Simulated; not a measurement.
# Element substitutions in Zr

Consider Zr in the hcp (Mg type) structure (space group P6_3/mmc, No. 194).

```xyz
2
Lattice="3.1842 0.0000 0.0000 -1.5921 2.7576 0.0000 0.0000 0.0000 5.1167" Properties=species:S:1:pos:R:3 pbc="T T T"
Zr     0.0000     1.8384     3.8375
Zr     1.5921     0.9192     1.2792
```

Each row replaces one element on all its sites; cell and atoms are relaxed.

Levels (PAW): PBEsol (420 eV, no spin-orbit coupling); r2SCAN (500 eV, no SOC); PBEsol+SOC (420 eV, with spin-orbit coupling).

Pressures by level, all at the geometries relaxed with PBEsol:

```
case      PBEsol   r2SCAN  PBEsol+SOC
-------  -------  -------  ----------
base     0.0 GPa  4.6 GPa     0.0 GPa
Zr → Ti  0.0 GPa      [?]     0.0 GPa
Zr → Zn  0.0 GPa      [?]     0.0 GPa
Zr → Sc  0.0 GPa      [?]     0.0 GPa
```

Task: What belongs in the blanks?

Result: 
- Zr → Ti, r2SCAN: 4.2 GPa
- Zr → Zn, r2SCAN: 1.3 GPa
- Zr → Sc, r2SCAN: 3.1 GPa

Single points use the geometry relaxed with PBEsol. Their cutoffs differ, which shifts pressures a little. Differences between runs with and without spin-orbit coupling are approximate. No symmetry-breaking start was tried, so stability is untested. The runs without spin-orbit coupling are not spin-polarised.
